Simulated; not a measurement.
Structures of equal composition on the (0001) surface of wurtzite CdSe (Cd plane on top): 2x2 Cd adatom at H3; 2x2 Cd adatom at T1; 2x2 Cd adatom at T4. The slabs share one bottom face, and each structure is named by its start. These are constructed structures in small cells; real faces may alloy, dewet or reconstruct in larger ones, and not all known structures of the face are among them. Slabs of about 15 Å with all that they carry, Fermi-Dirac smearing of 0.025 eV. Bottom of the slabs: H caps. Relaxed from the named starts with such symmetry as they have, on meshes of like density; energies extrapolated to zero smearing; no spin-orbit coupling, no U. Spin-polarised runs, if any, are marked in brackets, and their order is one that fits the cell; the others ran without spin. Where a second, spin-polarised start was run, the lower counts.

Host crystal: wurtzite CdSe, with a band gap (PBE, scalar-relativistic without spin-orbit coupling).

Level of theory: PBE (plane waves to 420 eV, PAW).

Question: Order them by energy per 1x1 cell (lowest first) at the level PBE.

Answer: 2x2 Cd adatom at T1 (0.000 eV (3 Cd–Se bonds broke) [spin start, no net moment], gap 0.42 eV on the mesh), 2x2 Cd adatom at H3 (0.136 eV, no gap over 0.04 eV on the mesh), 2x2 Cd adatom at T4 (0.171 eV, no gap over 0.04 eV on the mesh)
